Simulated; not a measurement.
**Unnamed-code run on PdPtAu (P3m1, 3 atoms in the cell): self-consistent single point**

Computed with LDA (PW92), PAW files made with PBE (plane waves; the unnamed code).

Input:

Unnamed-code input:
```yaml
crystal:
  lattice:
    - [2.849520, 0.000000, 0.000000]
    - [-1.424760, 2.467757, 0.000000]
    - [0.000000, 0.000000, 6.986380]
  atoms:
    - { symbol: Pd, position: [0.000000, 0.000000, 0.337960] }
    - { symbol: Pt, position: [0.666667, 0.333333, 0.659090] }
    - { symbol: Au, position: [0.333333, 0.666667, 0.002950] }
basis:
  ecutwfc: 420.0 eV
kpoints:
  mp_grid:
    grid: [16, 16, 6]
hamiltonian:
  xc: lda
  pseudopotentials:
    paw: { folder: ./paw }
    kind: paw
scf:
  occupations:
    method: gaussian
    width: 0.136 eV
output:
  forces: true
  eigenvalues: true
  stress: true
```

Log, with long lists cut:

```
WARN the atoms were moved onto the symmetric positions of the space group found under crystal.symmetry.tolerance 1.0e-5 (fractional …
WARN dft: RAYON_NUM_THREADS=1 ignored (pool sized by the plan → 1); use --threads N
Pseudopotentials: kind: paw
Pseudopotential: Pd, paw, valence charge 18
Pseudopotential: Pt, paw, valence charge 18
Pseudopotential: Au, paw, valence charge 19
Crystal: 3 atoms, lattice volume = 49.128 Å³
Basis set: ecut = 420 eV, 959 PW (Γ)
Bands: 33, of which v1, the nominal top of the filled ones, is band 28 counted from 1 (27 counted from 0)
Symmetry: 6 space group operations
Space group: P3m1 (ITA 156), of the structure as read, at distance tolerance 3.7e-5 Å
k-points: 162 of 1536 (time reversal used)
PAW frozen core: Pd, regenerated for the run's functional, and the local potential with it
PAW frozen core: Pt, regenerated for the run's functional, and the local potential with it
PAW frozen core: Au, regenerated for the run's functional, and the local potential with it
Initial density: superposition of atomic densities (chi_scale 0.1, normalization cell, long waves kept (reshape's long-wave potential 0.29 eV rms))
Initial wavefunctions: pseudopotential atomic-orbital guess
Eigensolver: davidson
Functional: x = slater, c = lda
SCF iter   1: F=—  HF=-31962.404946 eV  |F-HF|=—  |Δ(HF+E_count)|=         —  Δρ=1.83e-1  dr2=5.41e1  ethr=3.10e-3  ⟨swp⟩=5.0  Hψ=17722  notcnv=0
all-band conjugate gradients solve this SCF's bands
preconditioner: auto → Kerker (q_TF=auto, 2.780 Å⁻¹)
SCF iter   2: F=—  HF=-31958.917816 eV  |F-HF|=—  |Δ(HF+E_count)|=    3.49e0  Δρ=9.62e-2  dr2=1.99e1  ethr=3.10e-3  ⟨swp⟩=2.2  Hψ=9890  notcnv=0  defer=114
SCF iter   3: F=—  HF=-31957.338184 eV  |F-HF|=—  |Δ(HF+E_count)|=    1.58e0  Δρ=2.83e-2  dr2=1.38e0  ethr=3.10e-3  ⟨swp⟩=2.8  Hψ=9806  notcnv=0  defer=110
SCF iter   4: F=—  HF=-31957.182691 eV  |F-HF|=—  |Δ(HF+E_count)|=   1.55e-1  Δρ=1.68e-2  dr2=3.72e-1  ethr=2.52e-3  ⟨swp⟩=2.2  Hψ=6852  notcnv=0  defer=121
SCF iter   5: F=—  HF=-31957.150781 eV  |F-HF|=—  |Δ(HF+E_count)|=   3.19e-2  Δρ=6.23e-3  dr2=8.92e-2  ethr=6.77e-4  ⟨swp⟩=1.1  Hψ=5612  notcnv=0  defer=121
SCF iter   6: F=—  HF=-31957.141258 eV  |F-HF|=—  |Δ(HF+E_count)|=   9.52e-3  Δρ=1.85e-3  dr2=5.55e-3  ethr=1.62e-4  ⟨swp⟩=1.1  Hψ=5346  notcnv=0  defer=121
SCF iter   7: F=—  HF=-31957.140619 eV  |F-HF|=—  |Δ(HF+E_count)|=   6.39e-4  Δρ=9.15e-4  dr2=1.29e-3  ethr=1.01e-5  ⟨swp⟩=1.4  Hψ=7172  notcnv=0  defer=116
SCF iter   8: F=—  HF=-31957.140561 eV  |F-HF|=—  |Δ(HF+E_count)|=   5.81e-5  Δρ=2.24e-4  dr2=7.36e-5  ethr=2.35e-6  ⟨swp⟩=1.0  Hψ=5271  notcnv=0  defer=116
SCF iter   9: F=—  HF=-31957.140559 eV  |F-HF|=—  |Δ(HF+E_count)|=   2.39e-6  Δρ=5.27e-5  dr2=5.02e-6  ethr=1.34e-7  ⟨swp⟩=1.0  Hψ=5263  notcnv=0  defer=116
SCF iter  10: F=-31957.140558 eV  HF=-31957.140558 eV  |F-HF|=6.14e-8  |Δ(HF+E_count)|=   4.07e-7  Δρ=1.04e-5  dr2=8.59e-8  ethr=1.82e-10  ⟨swp⟩=7.6  Hψ=23562  notcnv=0
SCF 1 converged in 10 iterations: F = -31957.140558 eV  dr2 = 8.59e-8
SCF converged after 10 iterations
Free energy (F): -31957.140558 eV
Harris-Foulkes:  -31957.140558 eV  (|F-HF|=6.14e-8)
Internal energy: -31957.096010 eV  (E = F + TS)
E sigma→0 (E₀):  -31957.118284 eV
Entropy (-TS):   -0.044548 eV (-14.849 meV/atom)
Fermi energy:    19.281561 eV
--- Per-component energies (eV) ---
  E_band       = -557.925024
  E_kinetic    = 1619.515863
  E_local      = -5180.390548  (includes V_loc(G=0)·N_el)
  E_nonlocal   = 692.786136
  E_hartree    = 2084.329698
  E_xc         = -581.127486
  E_vxc        = -705.004279  (∫ρ·V_xc dr)
  E_paw        = -22337.157087  (= ΣΔE_a)
  E_vpaw       = -1153.499416  (= ΣTr[D̂ρ^β])
  E_aug_tail   = 0.002840  (compensation charges beyond the density's cutoff)
  E_ewald      = -8256.722814
  E_core_change = 1.667388  (= ΣΔE_core)
  E_smearing   = -0.044548  (= −TS)
  E_closure    = -0.000000  (closes the sum)
  Σ components = -31957.140558   (vs F -31957.140558, Δ=0.00e0)
--- Forces (eV/Å), atoms counted from 1 ---
  atom   1  Pd     0.00000000    -0.00000000    -0.04611876
  atom   2  Pt    -0.00000000    -0.00000000     0.05946868
  atom   3  Au     0.00000000     0.00000000    -0.01359992
  max |Σ_I F_I| component: 2.50e-4 eV/Å
--- Stress (GPa, compression-positive) ---
      -15.813112       0.000000       0.000000
        0.000000     -15.813112       0.000000
        0.000000       0.000000     -14.605994
  P = ⅓ Tr σ = -15.4107 GPa (-154.107 kbar)
  The stress holds the Pulay correction. Without it, at fixed plane waves, as pw.x and ABINIT print it: P = -15.4467 GPa
--- Band table (eV; the first three rows and the last of 162) ---
  k-point 0: bands = ["-86.0069", "-78.8710", "-64.4226", "-37.2378", "-37.1390", "-37.1390", "-32.8089", "-32.8089", "-32.8064", "-30.2283", "-30.0730", "-30.0730", "10.4406", "12.3752", "13.9186", "15.2046", "15.2046", "15.7777", "16.0879", [...]
  k-point 1: bands = ["-86.0069", "-78.8710", "-64.4226", "-37.2378", "-37.1390", "-37.1390", "-32.8089", "-32.8089", "-32.8064", "-30.2283", "-30.0730", "-30.0730", "10.5228", "12.2869", "13.8373", "15.2055", "15.2055", "15.5267", "16.1078", [...]
  k-point 2: bands = ["-86.0069", "-78.8710", "-64.4226", "-37.2379", "-37.1390", "-37.1390", "-32.8089", "-32.8089", "-32.8063", "-30.2284", "-30.0730", "-30.0730", "10.7301", "12.0504", "13.6729", "15.2070", "15.2070", "15.2841", "16.1556", [...]
  k-point 161: bands = ["-85.9961", "-78.8546", "-64.3974", "-37.2876", "-37.2641", "-37.2111", "-33.0111", "-32.9789", "-32.7675", "-30.2371", "-30.2109", "-30.2003", "14.2429", "14.4817", "14.5687", "14.6725", "14.9080", "15.2116", "15.5778", [...]
```

The run converged in 10 iterations.

The starting cell comes from a database of computed structures (which also holds hypothetical and non-ambient phases and stackings), without a prior relaxation at this level. Spin-orbit coupling is off. Spin polarisation is off. With a pressure of about -15 GPa the cell is away from its equilibrium volume at this level. The unnamed code's pressure includes its estimate of the finite-basis (Pulay) stress.
